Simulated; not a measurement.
A self-consistent single point of ZnTe (R3m, 2 atoms in the cell) with the unnamed code.

Method of the run: PBE (plane waves, PAW; the unnamed code).

```xyz
2
Lattice="0.0000 3.0408 3.0408 3.0408 0.0000 3.0408 3.0408 3.0408 0.0000" Properties=species:S:1:pos:R:3 pbc="T T T"
Zn     0.0289     0.0289     0.0289
Te     1.5204     1.5204     1.5204
```

Reference input (self-consistent single point, DFT, PBE, plane waves, default PAW files): basis.ecutwfc = 420 eV; kpoints.mp_grid.grid = 7 7 7; hamiltonian.xc = pbe; hamiltonian.pseudopotentials = {kind: paw} (the program's default PAW files); scf.occupations.method = fermi_dirac; scf.occupations.width = 0.05 eV. This run's input differs from it in these lines:

Unnamed-code input:
```diff
@@ -12,3 +12,3 @@
   mp_grid:
-    grid: [7, 7, 7]
+    grid: [11, 11, 11]
 hamiltonian:
```

The program printed (abridged):

```
SCF iter   1: F=—  HF=-10299.900487 eV  |F-HF|=—  |Δ(HF+E_count)|=         —  Δρ=9.62e-4  dr2=8.67e-4  ethr=1.77e-3  ⟨swp⟩=5.9  Hψ=14498  notcnv=0
all-band conjugate gradients solve this SCF's bands
preconditioner: auto → none
SCF iter   2: F=—  HF=-10299.899804 eV  |F-HF|=—  |Δ(HF+E_count)|=   6.83e-4  Δρ=5.36e-4  dr2=1.34e-4  ethr=3.10e-6  ⟨swp⟩=2.1  Hψ=5793  notcnv=0
SCF iter   3: F=—  HF=-10299.899852 eV  |F-HF|=—  |Δ(HF+E_count)|=   4.82e-5  Δρ=3.78e-4  dr2=4.61e-5  ethr=4.78e-7  ⟨swp⟩=2.0  Hψ=3942  notcnv=0
SCF iter   4: F=—  HF=-10299.899834 eV  |F-HF|=—  |Δ(HF+E_count)|=   1.83e-5  Δρ=8.21e-5  dr2=3.08e-6  ethr=1.65e-7  ⟨swp⟩=2.0  Hψ=3780  notcnv=0
SCF iter   5: F=—  HF=-10299.899838 eV  |F-HF|=—  |Δ(HF+E_count)|=   3.33e-6  Δρ=3.55e-5  dr2=7.28e-7  ethr=1.10e-8  ⟨swp⟩=2.0  Hψ=4672  notcnv=0
SCF iter   6: F=-10299.899838 eV  HF=-10299.899838 eV  |F-HF|=3.62e-8  |Δ(HF+E_count)|=   7.45e-7  Δρ=1.15e-5  dr2=6.89e-8  ethr=3.57e-10  ⟨swp⟩=3.1  Hψ=10848  notcnv=0
SCF 1 converged in 6 iterations: F = -10299.899838 eV  dr2 = 6.89e-8
Free energy (F): -10299.899838 eV
Internal energy: -10299.899838 eV  (E = F + TS)
E sigma→0 (E₀):  -10299.899838 eV
Entropy (-TS):   -0.000000 eV (-0.000 meV/atom)
Fermi energy:    7.840379 eV
--- Forces (eV/Å), atoms counted from 1 ---
  atom   1  Zn    -0.16824992    -0.16824992    -0.16824992
  atom   2  Te     0.16825806     0.16825806     0.16825806
--- Stress (GPa, compression-positive) ---
        2.361228       0.517867       0.517867
        0.517867       2.361228       0.517867
        0.517867       0.517867       2.361228
  P = ⅓ Tr σ = 2.3612 GPa (23.612 kbar)
  The stress holds the Pulay correction. Without it, at fixed plane waves, as pw.x and ABINIT print it: P = 2.3107 GPa
```

The run converged in 6 iterations. Against the reference run the free energy goes down by 1.6 meV/atom, the pressure moves little (2.37 to 2.36 GPa), the largest force stays at 0.291 eV/Å and the gap on the mesh moves little (1.260 to 1.261 eV).

The starting cell has typed, rounded lattice constants, without a prior relaxation at this level. Its lattice was rescaled by up to half a per cent. One atom was moved a little off its site on purpose. Spin-orbit coupling is off. The unnamed code's pressure includes its estimate of the finite-basis (Pulay) stress.
